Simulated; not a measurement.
```xyz
47
Lattice="5.2085 -0.0001 -0.1094 -2.6043 4.5117 0.0438 -2.0774 1.5647 25.7688" Properties=species:S:1:pos:R:3 pbc="T T T"
Mg     0.2543     1.8844     1.1753
Mg     2.8178     0.4033     1.1217
Mg    -2.3492     3.4359     1.2288
Mg     1.1623     0.4140     3.6447
Mg     1.1625     3.4217     3.6318
Mg    -1.4429     1.9175     3.6904
Mg    -0.5232     3.4296     6.1266
Mg     2.0810     1.9261     6.0756
Mg    -0.5236     0.4223     6.1341
Mg     0.3952     1.9318     8.5677
Mg     2.9990     0.4276     8.5169
Mg    -2.2092     3.4360     8.6190
Mg    -1.2905     4.9432    11.0555
Mg     1.3150     3.4392    11.0040
Mg    -1.2899     1.9355    11.0572
Mg    -0.3804     3.4184    13.5191
Mg     2.2642     1.9373    13.4696
Mg    -2.9858     4.9695    13.5693
O     -0.5930     3.4043     2.4423
O      2.0108     1.9248     2.3921
O     -0.6141     0.4091     2.4499
O      0.3203     1.9202     4.8830
O      2.9218     0.4179     4.8321
O     -2.2839     3.4280     4.9339
O      1.2380     0.4252     7.3263
O      1.2379     3.4330     7.3181
O     -1.3664     1.9292     7.3755
O     -0.4483     3.4358     9.8115
O      2.1586     1.9337     9.7602
O     -3.0529     4.9435     9.8626
O      0.4869     1.9367    12.2518
O      0.4655     4.9319    12.2449
O     -2.1382     3.4525    12.3023
Co     1.4533     1.9408    18.0443
Co     0.1501     4.1957    18.0654
Co    -2.4537     4.1970    18.1257
Sn    -1.1982     4.9435    15.9719
Sn     1.4058     3.4402    15.9204
Sn    -1.1527     1.9404    18.0874
Co     1.5463     1.9516    22.3180
Co     0.2446     4.2079    22.3353
Co    -2.3593     4.2065    22.3951
Sn    -1.1045     4.9536    20.2286
Sn     1.4998     3.4497    20.1775
Sn    -1.0563     1.9515    22.3843
Sn    -1.0114     4.9648    24.4853
Sn     1.5925     3.4615    24.4345
```

The first 33 atoms are the substrate (MgO-rs), the rest the film (CoSn).

Calculation: PBE (plane waves to 420 eV, PAW). Scalar-relativistic, without spin–orbit coupling; the runs are not spin-polarised. Its k-point mesh 6×6×1, Fermi–Dirac width 0.05 eV.

Problem. Describe the bonding at the interfaces and give the barriers.

Solution. A periodic stack without vacuum, CoSn (0 0 1) on rock-salt MgO (1 1 1) (film strained to the substrate, started from cuts of the bulks and a machine-learned relaxation; slabs Mg18O15 and Co6Sn8, which can lie off the formulas): substrate slab Mg18O15, film Co6Sn8, surface cells [[-1, 2], [-1, -1]] and [[0, -1], [1, 1]], film strained by -1.6 and -1.6 %, outermost planes Mg/Mg and Sn/Sn as cut, which need not be the usual terminations and can put a slab off its formula.
```
Item                                                                                       Result
--------------------------------------------------------------------------------  ---------------
interface area                                                                            23.5 Å²
period                                                                                    25.72 Å
heights between the nearest atoms of the two slabs at the two interfaces          2.44 and 2.43 Å
Mg–Sn contacts across the interfaces within 1.22 times the sum of covalent radii  12, mean 3.00 Å
hole barrier (PBE)                                                                        3.93 eV
electron barrier (PBE)                                                                    0.53 eV
```
